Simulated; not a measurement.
Start from HfO2 in the fluorite structure (space group Fm-3m, No. 225).

```
HfO2
1.0
    0.00000     2.54880     2.54880
    2.54880     0.00000     2.54880
    2.54880     2.54880     0.00000
Hf O
1 2
Cartesian
  0.00000   0.00000   0.00000
  1.27440   1.27440   1.27440
  3.82320   3.82320   3.82320
```

The other end (x = 1) is ZrO2 in the fluorite structure (space group Fm-3m, No. 225): 11.16 Å³/atom, gap 3.32 eV; this end may not be an ambient phase.

Calculations: Kohn–Sham DFT with the PBE functional, run with PAW and 420 eV plane waves, no SOC.

Base values:

```
Item       Result
--------  -------
Band gap  3.75 eV
```

Perturbation: a fraction x = 0.75 of the Hf sites is given to Zr, ordered in a cell of 12 atoms (starting symmetry C2/m) and relaxed in cell and atoms with that symmetry kept, so that it stays close to fluorite.

Tabulated Pauling electronegativity and covalent radius: Hf 1.30, 1.75 Å; Zr 1.33, 1.75 Å.

Starting cell:

```yaml
crystal:
  lattice:
    - [0.00000, -2.55566, -2.55566]
    - [-2.55566, -2.55566, 5.11132]
    - [-5.11132, 2.55566, -2.55566]
  atoms:
    - { symbol: Zr, position: [0.00000, 0.00000, 0.00000] }
    - { symbol: Zr, position: [0.50000, 0.00000, 0.50000] }
    - { symbol: Hf, position: [0.75000, 0.50000, 0.25000] }
    - { symbol: Zr, position: [0.25000, 0.50000, 0.75000] }
    - { symbol: O, position: [0.43750, 0.87500, 0.81250] }
    - { symbol: O, position: [0.93750, 0.87500, 0.31250] }
    - { symbol: O, position: [0.18750, 0.37500, 0.06250] }
    - { symbol: O, position: [0.68750, 0.37500, 0.56250] }
    - { symbol: O, position: [0.31250, 0.62500, 0.43750] }
    - { symbol: O, position: [0.81250, 0.62500, 0.93750] }
    - { symbol: O, position: [0.06250, 0.12500, 0.68750] }
    - { symbol: O, position: [0.56250, 0.12500, 0.18750] }
```

Estimate the effect on the gap character, band gap, deviation of the volume from the linear and mean first-shell distances.

The gap character (in this cell's own zone, which can be folded) comes out as indirect, Y₂ → Γ; the band gap shrinks by 0.38 eV, from 3.75 eV to 3.37 eV; the deviation of the volume from the linear (Vegard-type) interpolation is 0.0 %; the mean first-shell distances amounts to Hf–O 2.208 Å (end compound 2.207 Å), Zr–O 2.215 Å (end compound 2.215 Å).

Each cell is one ordered arrangement of few atoms, which overstates ordering effects compared with a random alloy. Spin-orbit coupling, missing from the scalar runs, can matter with Hf. No phonon test of stability was made; cubic HfO2 and ZrO2 are known to be unstable at low temperature to oxygen displacements towards the tetragonal phase, so the gap, volume and distances here are those of the undistorted fluorite-like structure. This is not the structure that HfO2 has at room temperature and ambient pressure. This is not the structure that ZrO2 has at room temperature and ambient pressure. Labels are those of the standard path for the cell's own space group.
